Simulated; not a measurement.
# A computed series for GaN: pressure series

The parent structure is GaN (space group Pnma, No. 62; a = 6.065 Å, b = 3.295 Å, c = 5.409 Å).

Cell and atoms are relaxed at each pressure.

Method: PBE, PAW, cutoff 420 eV, no spin-orbit coupling.

Computed cases, in order: P = −2 GPa; P = −1 GPa; 0 GPa (base); P = 0.3 GPa; P = 0.7 GPa; P = 1.5 GPa; P = 3 GPa; P = 5 GPa; P = 7.5 GPa; P = 10 GPa.

Q: Between which two neighbouring cases does the gap turn between direct and indirect?

A: Between P = 5 GPa (1.83 eV, direct at Γ) and P = 7.5 GPa (1.88 eV, indirect, Y–Γ (62 % along) → Γ). The whole series: P = −2 GPa: 1.52 eV, direct at Γ; P = −1 GPa: 1.56 eV, direct at Γ; 0 GPa (base): 1.61 eV, direct at Γ; P = 0.3 GPa: 1.62 eV, direct at Γ; P = 0.7 GPa: 1.63 eV, direct at Γ; P = 1.5 GPa: 1.67 eV, direct at Γ; P = 3 GPa: 1.74 eV, direct at Γ; P = 5 GPa: 1.83 eV, direct at Γ; P = 7.5 GPa: 1.88 eV, indirect, Y–Γ (62 % along) → Γ; P = 10 GPa: 1.83 eV, indirect, Y–Γ (75 % along) → Γ.

No symmetry-breaking start was tried, so stability is untested. The base is a generated model structure; GaN need not exist in this form. This is not the ambient-pressure structure of GaN.
